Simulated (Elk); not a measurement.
**Several settings converged on TiAl (P4mm, 2 atoms in the cell)**

```
TiAl
1.0
    3.16316     0.00000     0.00000
    0.00000     3.16316     0.00000
    0.00000     0.00000     3.16316
Ti Al
1 1
Direct
  0.00000   0.00000   0.01581
  0.50000   0.50000   0.50000
```

Base method: PBEsol, all-electron FP-LAPW, Elk's shipped species files, default APW+lo basis (Elk 10.2.4).

Base settings: xctype = 22; swidth = 0.00367493 Ha; ngridk = 4 4 4; maxscl = 100.

**The density cutoff**

The second cell is the first with its lattice scaled by 0.98.

The mesh stays at the base's, so the ladder's end is converged at best in this setting alone.

Only quantities that move along the ladder and can be compared are tabulated.

```csv
gmaxvr,free energy less the last step's (meV/atom),energy of the compressed cell less the first (meV/atom)
6.1 1/bohr,-11.89,38.64
6.8 1/bohr,-1.75,35.02
7.5 1/bohr,-0.10,35.21
8.6 1/bohr,-0.14,35.41
9.6 1/bohr,-0.06,35.52
10.5 1/bohr,-0.07,35.46
12.2 1/bohr,0.00,35.62
```

Coarsest gmaxvr that holds the free energy within 5 meV/atom of the last step, with all finer ones: 6.8 1/bohr; the step before is off by 12 meV/atom.

Coarsest gmaxvr that holds the energy of the compressed cell less the first within 1 meV/atom of the last step, with all finer ones: 6.8 1/bohr; the step before is off by 3.0 meV/atom.

The energy difference between the two cells stays within 1 meV/atom of the last step's from 6.8 1/bohr on, the total only from 7.5 1/bohr on: much of the error is common to both cells and cancels.

**The setting lmaxapw**

The mesh stays at the base's, so the ladder's end is converged at best in this setting alone.

Only quantities that move along the ladder and can be compared are tabulated.

```csv
lmaxapw,free energy less the last step's (meV/atom)
6,-4.39
7,-1.80
9,-0.09
10,-0.01
12,0.00
14,0.00
```

Coarsest lmaxapw that holds the free energy within 2 meV/atom of the last step, with all finer ones: 7; the step before is off by 4.4 meV/atom.

On the base run: the starting cell comes from a database of computed structures (which also holds hypothetical and non-ambient phases and stackings), without a prior relaxation at this level. Its lattice was rescaled by up to half a per cent. One atom was moved a little off its site on purpose. Spin polarisation is off. Values depend on the basis (sphere radii, cutoffs, local orbitals), which need not be converged. Without a gap this mesh is coarse (it stands for a supercell whose shortest vector is 13 Å).

Left out of this page: 2 runs of the series outside the window shown, repeating another row's setting, or not comparable.
